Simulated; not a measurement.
Base system: ZrN in the rock salt structure (space group Fm-3m, No. 225; a = 4.595 Å; relaxed with 0.1 eV smearing). Axes: x, y, z lie along the cube axes.

Level of theory: Kohn–Sham DFT with the PBE functional, run with PAW and 420 eV plane waves, no SOC.

A first run, uniaxial strain ε_zz = −2.21 %, gives secant values C11 ≈ 600 GPa and C12 ≈ 110 GPa from its stress. A second run applies biaxial strain −1.04 %, plane normal [001], relaxed out of plane.

Problem. What does linear elasticity predict for −ε⊥/ε∥ in the second run, and what does the run give?

Solution. Linear elasticity: 2 C12/C11 = 0.37. The run gives 0.42; any difference comes from nonlinear terms at these strains and numerical noise.

No phonon test of stability was made. The final runs are not spin-polarised.
